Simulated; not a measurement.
(CdS)4/(CdSe)4 wurtzite (10-10) superlattice on CdS, space group Pmc2_1.

```
CELL_PARAMETERS angstrom
      4.19648     0.00000     0.00000
      0.00000     6.82890     0.00000
      0.00000     0.00000    30.43486
ATOMIC_POSITIONS crystal
  Cd 0.00000 0.00603 0.00329
  S  0.00000 0.38101 0.00063
  Cd 0.50000 0.50444 0.04067
  S  0.50000 0.88057 0.04259
  Cd 0.50000 0.00430 0.12205
  S  0.50000 0.38092 0.12043
  Cd 0.00000 0.50398 0.16042
  S  0.00000 0.88057 0.16178
  Cd 0.00000 0.00398 0.24137
  S  0.00000 0.38057 0.24002
  Cd 0.50000 0.50430 0.27975
  S  0.50000 0.88092 0.28136
  Cd 0.50000 0.00444 0.36113
  S  0.50000 0.38057 0.35921
  Cd 0.00000 0.50603 0.39851
  S  0.00000 0.88101 0.40117
  Cd 0.00000 0.98760 0.48202
  Se 0.00000 0.37602 0.48108
  Cd 0.50000 0.49024 0.52738
  Se 0.50000 0.87749 0.52933
  Cd 0.50000 0.99001 0.61343
  Se 0.50000 0.37693 0.61109
  Cd 0.00000 0.49054 0.65763
  Se 0.00000 0.87736 0.66025
  Cd 0.00000 0.99054 0.74417
  Se 0.00000 0.37736 0.74155
  Cd 0.50000 0.49001 0.78836
  Se 0.50000 0.87693 0.79071
  Cd 0.50000 0.99024 0.87442
  Se 0.50000 0.37749 0.87247
  Cd 0.00000 0.48760 0.91978
  Se 0.00000 0.87602 0.92072
```

The numbers are results of PBE (plane waves to 420 eV, PAW), not measurements. No spin–orbit coupling; PBE gaps are too small against experiment. Its k-point mesh 6×4×1, Fermi–Dirac width 0.01 eV.

Q: List the levels next to the gap at Γ of this cell's own (folded) zone, from the top of the valence band (the table ends after a fixed count of bands, which can cut a degenerate set).

A: 
```csv
band,E − E_v (eV)
v4,-0.306
v3,-0.128
v2,-0.108
v1,0.000
c1,0.575
c2,1.443
c3,1.447
c4,1.914
```
